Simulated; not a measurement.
Take a 16-atom supercell of ZnTe in the zinc blende structure (space group F-43m, No. 216; a = 6.1791 Å) at its relaxed geometry as the base.

Method: PBE, scalar-relativistic without spin-orbit coupling.

Base values:

| Property | Result |
|---|---|
| Mean distance from the defect site to its nearest host atoms | 268 pm |
| Pressure | 0.0 GPa |

One thing is altered: a neutral Ge on a Zn site, atoms relaxed at fixed cell, starting from a slightly rattled geometry.

Tabulated Pauling electronegativity and covalent radius: Zn 1.65, 1.22 Å; Ge 2.01, 1.20 Å.

### Question
Predict the new mean distance from the defect site to its nearest host atoms.

### Answer
The mean distance from the defect site to its nearest host atoms rises by 14.5 pm, from 268 pm to 282 pm.

### Question
How does this affect the pressure?

### Answer
The pressure goes from zero to 1.7 GPa.

The magnetic state is the one reached from the starting moments; the real material's order can differ, and small cells can't hold many antiferromagnetic ones. In so small a cell the defect repeats every few ångströms: this is an ordered compound, not a dilute defect. A case with no gap was solved on a k-mesh chosen for an insulator, which is coarse for it. Seeded moments were not kept for Ge on a Zn site. The defect cell is spin-polarised and ends with 0.0 μB.
